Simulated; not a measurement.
**Exchange in VO2 (P4_2/mnm, rutile, 6 atoms a cell, 10.3 Å³ an atom, -4 GPa at this level, PBE in place of PBEsol, U_eff V 3.25 eV)**

Level of theory: PBE+U (plane waves, PAW).

Cell vectors (Å): (4.507, 0.000, 0.000); (0.000, 4.507, 0.000); (0.000, 0.000, 3.044).

Couplings at constrained moments on a 6×6×8 mesh, U_eff V 3.25 eV. Fermi-Dirac width 0.05 eV. Tables hold the largest couplings alone.

The couplings belong to E = −Σ(i≠j) J_ij e_i·e_j (unit vectors, each pair twice).

Imposed reference state: ferromagnetic, moments V1 -0.87, V2 -0.87 μB.

```csv
site,partner,distance (Å),neighbours,J (meV)
V1,V1,3.04,2,1.83
V2,V2,3.04,2,1.83
V1,V2,3.53,8,1.22
V1,V1,6.09,2,-0.17
V2,V2,6.09,2,-0.17
V1,V1,6.37,2,-0.44
V2,V2,6.37,2,-0.44
```

What follows for the magnetic order?

The imposed order is stable against small rotations, though it was not shown to be the lowest; its couplings give 63 K (Tyablikov) and 95 K (mean field) for classical moments. These temperatures belong to the model state, a ferromagnet with a gap of 0.83 eV. Real rutile VO2 is a paramagnetic metal, and on cooling it turns into a non-magnetic monoclinic phase before any such order could set in.
